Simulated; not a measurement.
A calculation on SiC (P6₃mc, No. 186, 12 atoms in the cell; start mp-7631) returned lattice constant a 3.059 Å, lattice parameter c 15.011 Å, equilibrium volume per atom 10.14 Å³/atom.

**Question.** Which level of theory produced these numbers?
A. LDA
B. r²SCAN
C. PBEsol
D. PBE-D4

**Answer.** A, LDA

The others give: r²SCAN 3.078 Å, 15.107 Å, 10.33 Å³/atom; PBEsol 3.079 Å, 15.107 Å, 10.33 Å³/atom; PBE-D4 3.075 Å, 15.090 Å, 10.30 Å³/atom.

Unless a cell is named, each level is at its own relaxed cell (LDA 10.14, PBE-D4 10.30, PBEsol 10.33, r²SCAN 10.33 Å³/atom).

Caveats: the relaxation could not lower the start's symmetry, so the cell can be a saddle point above a distorted one (r²SCAN, PBEsol, PBE-D4, LDA). The program's density-functional and Hartree–Fock values are scalar-relativistic unless marked +SOC, with PAW data made under PBE.

A start named mp-… is a Materials Project structure, which need not be a measured phase.
